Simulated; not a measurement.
Consider a 40-atom cell of (Ga,In)2O3 started in the beta-gallia structure, site fractions Ga 0.250, In 0.750, short-range order 0.00 in the first shell of the mixed sites (0 is random, a negative value favours unlike neighbours), space group P1 at the end. Its start:

```
CELL_PARAMETERS angstrom
      0.00185    -6.66851    -0.00028
     12.85709    -0.00370    -2.99618
     -0.01212     0.00027     6.33948
ATOMIC_POSITIONS crystal
  In 0.99982 0.07779 0.78390
  In 0.49953 0.07824 0.78003
  In 0.24386 0.60441 0.81682
  In 0.75382 0.60436 0.81522
  In 0.00195 0.89365 0.18759
  In 0.49999 0.89694 0.18342
  Ga 0.24774 0.41890 0.21669
  In 0.75869 0.41648 0.21556
  Ga 0.00357 0.66499 0.33205
  In 0.49823 0.66156 0.32740
  In 0.24925 0.16104 0.30462
  In 0.74915 0.15776 0.31076
  In 0.00276 0.34305 0.69349
  In 0.49455 0.34716 0.69583
  Ga 0.24786 0.83308 0.67633
  Ga 0.75288 0.83292 0.67124
  O  0.99706 0.16488 0.09663
  O  0.50110 0.16222 0.09544
  O  0.23209 0.68201 0.13739
  O  0.76937 0.67279 0.13942
  O  0.99919 0.82362 0.85985
  O  0.50113 0.81951 0.85732
  O  0.24798 0.34941 0.92345
  O  0.74870 0.33743 0.89770
  O  0.00485 0.17150 0.55689
  O  0.49347 0.17340 0.55661
  O  0.23782 0.68054 0.55987
  O  0.76251 0.67840 0.55720
  O  0.99729 0.82161 0.44885
  O  0.50208 0.82901 0.45465
  O  0.24774 0.33678 0.43162
  O  0.74890 0.32978 0.45100
  O  0.02085 0.50843 0.26638
  O  0.48507 0.49623 0.26020
  O  0.24912 0.99189 0.23548
  O  0.75220 0.99033 0.23924
  O  0.99930 0.50825 0.75078
  O  0.49889 0.51437 0.75752
  O  0.24979 0.98234 0.72843
  O  0.74983 0.98292 0.72715
```

The numbers are results of PBE (plane waves to 420 eV, PAW), not measurements. Spin–orbit coupling is left out; PBE gaps are too small against experiment. Its k-point mesh 4×2×4, Fermi–Dirac width 0.01 eV.

Q: Predict the alloy's volume, bond lengths and gap.

A: The volume per atom is 13.23 Å³, the In–O bonds comes out as 2.166 Å on average, from 2.045 to 2.428 (61) and the Ga–O bonds comes out as 1.997 Å on average, from 1.869 to 2.142 (20). The check of the structure type is not passed: over a tenth of the atoms count other neighbours than the ideal type within 1.2 times their shortest bond (scaled by covalent radii), so no mixing enthalpy is given and the PBE gap over the mesh and listed points off it comes out as 0.90 eV.
